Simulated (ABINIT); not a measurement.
# Habitual settings against a tight run: Na₂S (Fm-3m, 3 atoms in the cell)

Self-consistent single point.

```xyz
3
Lattice="0.0000 3.3268 3.3268 3.3268 0.0000 3.3268 3.3268 3.3268 0.0000" Properties=species:S:1:pos:R:3 pbc="T T T"
Na     1.6634     1.6634     1.6634
Na     4.9902     4.9902     4.9902
S      0.0000     0.0000     0.0000
```

Method of the run: PBE, PAW (JTH v2.0 PBE PAW) (plane waves; ABINIT).

Base settings: pseudos = [Na.GGA_PBE-JTH.xml, S.GGA_PBE-JTH.xml]; ecut = 30 Ha; pawecutdg = 60 Ha; pawxcdev = 0; ixc = 11; occopt = 1; ngkpt = 7 7 7; nshiftk = 1; shiftk = 0 0 0; potentials = JTH v2.0 PBE PAW; nband = 15; kptopt = 1.

Tight run (finer mesh or higher cutoff; not a proven limit): ecut: 30 Ha → 42 Ha; pawecutdg: 60 Ha → 84 Ha; ngkpt: 7 7 7 → 10 10 10; tolvrs: 1e-10 → default; toldfe: default → 3.7e-11 Ha. It gave top of the valence band (on the code's own zero) -0.36 eV; gap on the k-point mesh 2.30 eV; pressure -0.87 GPa.

Quick runs, as changes from the base:
- A: the base itself
- B: pseudos: [Na.GGA_PBE-JTH.xml, S.GGA_PBE-JTH.xml] → [Na.LDA_PW-JTH.xml, S.LDA_PW-JTH.xml]; ecut: 30 Ha → 24 Ha; pawecutdg: 60 Ha → 48 Ha; ixc: 11 → 7; occopt: 1 → 3; nband: 15 → 17; ngkpt: 7 7 7 → 2 2 2; shiftk: 0 0 0 → 0.5 0.5 0.5; and 2 further keys [LDA (PW92)]
- C: ecut: 30 Ha → 18 Ha; pawecutdg: 60 Ha → 36 Ha; occopt: 1 → 6; nband: 15 → 17; ngkpt: 7 7 7 → 6 6 6; tsmear: default → 0.00734986 Ha
- D: ecut: 30 Ha → 18 Ha; pawecutdg: 60 Ha → 36 Ha; occopt: 1 → 6; nband: 15 → 17; ngkpt: 7 7 7 → 1 1 1; shiftk: 0 0 0 → 0.5 0.5 0.5; tsmear: default → 0.00999582 Ha
- E: ecut: 30 Ha → 15 Ha; pawecutdg: 60 Ha → 30 Ha; occopt: 1 → 7; nband: 15 → 17; ngkpt: 7 7 7 → 8 8 8; tsmear: default → 0.0183747 Ha

Dashes: time of B, D, E, under 30 s.

† marks runs with another functional, U, potentials or spin treatment: their distance from the tight run is not a convergence error alone.

D's near match in pressure is a chance cancellation of errors, not convergence: it samples a single k-point, and C, at the same cutoff on a 6 × 6 × 6 mesh, lies further from the tight run.

The count of work is k-points × plane waves × bands × iterations; it is no time. Core times come from one kind of shared machine and are given to one figure; runs under 30 s give none.

The starting cell comes from a database of computed structures (which also holds hypothetical and non-ambient phases and stackings), without a prior relaxation at this level. Its lattice was rescaled by a random factor within 2.5 % of one.

```csv
run,pressure less tight (GPa),count of work / tight,core time / tight (rough)
A,-0.31,0.26,0.3
B†,-2.97,0.021,–
C,-0.35,0.12,0.1
D,0.02,0.0037,–
E,-7.76,0.15,–
```
